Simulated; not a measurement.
For Ti2Ga (P6₃/mmc, No. 194), PBE (plane waves, PAW) gives:

- equilibrium lattice constant a = 4.535 Å
- lattice parameter c = 5.466 Å

Problem. What does r²SCAN (PAW) give for the same quantities?

Solution. 
- lattice constant a: 4.506 Å (drops by 0.6 %)
- lattice parameter c: 5.451 Å (falls by 0.3 %)

Changes are worked out from the printed values.

Unless a cell is named, each level is at its own relaxed cell (PBE 16.23, r²SCAN 15.98 Å³/atom).

The crystal itself was run without spin with PBE, r²SCAN; a magnetic state was not tried in these runs.

The program's density-functional and Hartree–Fock values are scalar-relativistic unless marked +SOC, with PAW data made under PBE.

The program is a quantum-chemistry and plane-wave code.
